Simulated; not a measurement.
Start from TaN in the rock salt structure (space group Fm-3m, No. 225; a = 4.416 Å; relaxed with 0.1 eV smearing). Axes: x, y, z lie along the cube axes.

Level of theory: PBE (PAW; 420 eV plane waves; spin-orbit coupling left out), earlier PAW set.

Base values:

- Pressure: 0.0 GPa

Modification: the cell is compressed by 2.36 % along x with no lateral relaxation; the atoms relax in the strained cell.

Question: What does the calculation give for the pressure and energy relative to the base after the change?

Answer: The pressure (mean of the normal stresses, compression positive) goes from zero to 8.8 GPa; the energy rises by 15 meV/atom.

Stability against distortions was not tested. All final runs are without spin polarisation. This is not the structure that TaN has at room temperature and ambient pressure.
